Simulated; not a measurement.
# Cu: response to strain

The reference is Cu in the fcc (Cu type) structure (space group Fm-3m, No. 225; a = 3.630 Å; relaxed with 0.1 eV smearing). Axes: x, y, z lie along the cube axes.

Strains are applied to the cell and any free atomic positions relax; under biaxial strain the out-of-plane vector relaxes too.

Calculations: PBE (PAW, no spin-orbit coupling).

Notes on the quantities. energy relative to the base: free energy F.

```tsv
biaxial strain, plane normal [111], relaxed out of plane (%)	energy relative to the base (meV/atom)
0	0.0
0.42	?
0.83	1.3
1.25	3.0
1.67	5.2
2.08	7.9
2.5	11.2
```

Problem. Fit ΔE = Aε² + Bε³ (ε in %) to the rows shown and predict the withheld row.

Solution. Least squares on the printed values gives A = 2.01 and B = -0.088 meV/atom (largest residual 0.0 meV/atom); this predicts 0.3 meV/atom, and the run gives 0.3 meV/atom, in agreement.

No phonon test of stability was made. All final runs are without spin polarisation.
